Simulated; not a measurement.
A periodic model of amorphous Si34O68 on monolayer 1H MoS2 (0001): the first 48 atoms (Mo16S32) started as the crystal, and the film has two interfaces. The film was packed at random, melted and quenched by ab initio MD while the crystal's atoms were held, annealed with the faces free, and all was then relaxed with DFT. The hot cell started wider than the set density and was brought back towards it in steps. It is a model cell: composition and starting density were chosen by hand. No dispersion term was used. The lateral cell is the crystal's; c was held. The relaxation (PBE, scalar-relativistic without spin-orbit coupling (plane waves to 420 eV, PAW)) ran on the zone centre alone; on a 2×2×1 Γ-centred mesh force components of up to 0.06 eV/Å and stress components of up to 0.6 GPa stay. A PBE run seeded with moments lost them. It is one small, fast-quenched sample.

```
CELL_PARAMETERS angstrom
     12.73860     0.00000     0.00000
      0.00000    11.03200     0.00000
      0.00000     0.00000    19.33692
ATOMIC_POSITIONS crystal
  Mo 0.96261 0.13684 0.09394
  Mo 0.08966 0.39173 0.09347
  Mo 0.96318 0.63905 0.09007
  Mo 0.08776 0.88821 0.08953
  Mo 0.21222 0.13984 0.09036
  Mo 0.33802 0.39009 0.08929
  Mo 0.21234 0.63978 0.08895
  Mo 0.33719 0.88963 0.08897
  Mo 0.46246 0.14006 0.08950
  Mo 0.58697 0.38999 0.08975
  Mo 0.46243 0.64006 0.08873
  Mo 0.58741 0.88975 0.08937
  Mo 0.71280 0.13970 0.09105
  Mo 0.83527 0.39111 0.09342
  Mo 0.71207 0.63986 0.08978
  Mo 0.83771 0.88863 0.09065
  S  0.08553 0.05711 0.01024
  S  0.96256 0.30639 0.01474
  S  0.08734 0.55509 0.00855
  S  0.96239 0.80516 0.00851
  S  0.33653 0.05735 0.00855
  S  0.21057 0.30774 0.00982
  S  0.33716 0.55653 0.00772
  S  0.21173 0.80578 0.00747
  S  0.58860 0.05729 0.00904
  S  0.46270 0.30667 0.00836
  S  0.58792 0.55642 0.00826
  S  0.46252 0.80708 0.00779
  S  0.83940 0.05684 0.01086
  S  0.71406 0.30697 0.01040
  S  0.83768 0.55439 0.00995
  S  0.71328 0.80648 0.00880
  S  0.09009 0.05226 0.17179
  S  0.96238 0.30791 0.17498
  S  0.08930 0.56045 0.17192
  S  0.96326 0.80532 0.17104
  S  0.33797 0.05582 0.17035
  S  0.21654 0.30659 0.17134
  S  0.33810 0.55728 0.16980
  S  0.21348 0.80579 0.16996
  S  0.58651 0.05588 0.17073
  S  0.46223 0.30670 0.17035
  S  0.58624 0.55719 0.17020
  S  0.46209 0.80638 0.16975
  S  0.83553 0.05302 0.17266
  S  0.70862 0.30642 0.17206
  S  0.83634 0.56046 0.17172
  S  0.71121 0.80607 0.17066
  Si 0.66315 0.57166 0.38911
  Si 0.90481 0.25598 0.62896
  Si 0.36427 0.84016 0.40969
  Si 0.16970 0.99594 0.46589
  Si 0.48742 0.12703 0.62313
  Si 0.82995 0.38513 0.36594
  Si 0.75692 0.76524 0.46417
  Si 0.37386 0.69176 0.53501
  Si 0.85687 0.37452 0.77333
  Si 0.51520 0.65705 0.66411
  Si 0.63716 0.33172 0.80062
  Si 0.96376 0.30771 0.29160
  Si 0.57169 0.50982 0.74834
  Si 0.10098 0.38441 0.78149
  Si 0.18508 0.39774 0.48770
  Si 0.76381 0.32171 0.51441
  Si 0.23359 0.14467 0.76490
  Si 0.15948 0.23337 0.37336
  Si 0.56410 0.92632 0.70439
  Si 0.87689 0.65445 0.75619
  Si 0.67676 0.56340 0.54486
  Si 0.16736 0.89244 0.73313
  Si 0.54835 0.20113 0.48311
  Si 0.79359 0.84173 0.73181
  Si 0.26190 0.03506 0.62210
  Si 0.10488 0.65628 0.81499
  Si 0.36694 0.33406 0.40138
  Si 0.43128 0.59355 0.39206
  Si 0.08799 0.42642 0.61968
  Si 0.95741 0.98528 0.65794
  Si 0.13478 0.64294 0.53374
  Si 0.47056 0.14551 0.77070
  Si 0.53666 0.91431 0.45603
  Si 0.97335 0.85655 0.50935
  O  0.05153 0.92367 0.70091
  O  0.35616 0.71116 0.36946
  O  0.62769 0.38036 0.71983
  O  0.54877 0.61568 0.35866
  O  0.15350 0.53901 0.47452
  O  0.50566 0.80680 0.67723
  O  0.47107 0.25476 0.42207
  O  0.16386 0.10252 0.40876
  O  0.46852 0.20463 0.69287
  O  0.23236 0.14396 0.67782
  O  0.30787 0.36513 0.47353
  O  0.11093 0.39350 0.69783
  O  0.10512 0.57223 0.60539
  O  0.03458 0.72721 0.51582
  O  0.19436 0.00718 0.78600
  O  0.73433 0.43584 0.56488
  O  0.67522 0.89079 0.73826
  O  0.00202 0.64135 0.76181
  O  0.97177 0.13146 0.64346
  O  0.97283 0.37164 0.59941
  O  0.16840 0.35645 0.56692
  O  0.17601 0.75942 0.76776
  O  0.62349 0.63638 0.72267
  O  0.58109 0.45930 0.83054
  O  0.86351 0.84490 0.46475
  O  0.39565 0.46193 0.36263
  O  0.85071 0.25322 0.32219
  O  0.83039 0.77029 0.80408
  O  0.82755 0.51858 0.76591
  O  0.24471 0.90723 0.66366
  O  0.76199 0.31408 0.82165
  O  0.76050 0.67456 0.53012
  O  0.56316 0.21241 0.81647
  O  0.51255 0.22583 0.56212
  O  0.54995 0.05242 0.47767
  O  0.57767 0.02358 0.63843
  O  0.64594 0.84573 0.46583
  O  0.45881 0.54107 0.71032
  O  0.72364 0.46213 0.34643
  O  0.24704 0.71909 0.53071
  O  0.94094 0.44099 0.32897
  O  0.40333 0.66730 0.61154
  O  0.63192 0.52773 0.46659
  O  0.94726 0.91879 0.58246
  O  0.42829 0.82587 0.49142
  O  0.49650 0.00036 0.76361
  O  0.28098 0.26626 0.35043
  O  0.16379 0.25582 0.79749
  O  0.66604 0.25480 0.47374
  O  0.14967 0.50946 0.81275
  O  0.97653 0.36131 0.80438
  O  0.85268 0.96482 0.70417
  O  0.85017 0.30007 0.70019
  O  0.08694 0.70007 0.89121
  O  0.35130 0.16299 0.79941
  O  0.83466 0.72402 0.68393
  O  0.74540 0.68620 0.39233
  O  0.38327 0.05194 0.59811
  O  0.25614 0.90593 0.42620
  O  0.46892 0.91429 0.38258
  O  0.41722 0.59536 0.47666
  O  0.83852 0.36765 0.44905
  O  0.20032 0.03304 0.54528
  O  0.07441 0.24034 0.30848
  O  0.05284 0.93961 0.46348
  O  0.11366 0.32669 0.43065
  O  0.82251 0.22562 0.56525
  O  0.58707 0.61160 0.59420
```

Cut-offs for bonds: Mo-Mo 3.04 Å, Mo-S 2.67 Å, Mo-Si 2.74 Å, Mo-O 2.42 Å, S-S 2.46 Å, S-Si 2.53 Å, S-O 2.05 Å, Si-Si 2.60 Å, Si-O 2.00 Å, O-O 1.58 Å. Two cations that share two anions don't count as bonded, nor two that share one unless they lie closer than Mo-Mo 2.95 Å, Mo-S 2.60 Å, Mo-Si 2.66 Å, S-S 2.25 Å, S-Si 2.31 Å, Si-Si 2.38 Å. Bonds from atoms of the crystal to atoms of the film: 1 S-Si.

At PBE the highest filled and lowest empty level of the cell lie 0.92 eV apart on a 2×2×1 Γ-centred mesh and 0.97 eV at the zone centre alone. Neither samples the point onto which K of monolayer MoS2, where its lowest empty level lies, folds in this cell, so the full gap can be smaller. Single points at the zone centre follow on the same geometry (r2SCAN at 500 eV; exact exchange cut at the cell's faces). Shares are charges in the atoms' smoothed Voronoi cells, summed over 1 Å slices within the crystal's planes.

**Question.** What gap do r2SCAN and HSE06 give at the zone centre, and where do the two edge levels lie?

**Answer.** 
| functional | gap at the zone centre (eV) | share of the highest filled level in the crystal's slices | share of the lowest empty level there |
|---|---|---|---|
| PBE | 0.97 | 0.10 | 0.91 |
| r2SCAN | 1.10 | 0.10 | 0.97 |
| HSE06 | 1.88 | 0.13 | 0.98 |
At HSE06 the highest filled level lies in the film or at its faces and the lowest empty one in the crystal.
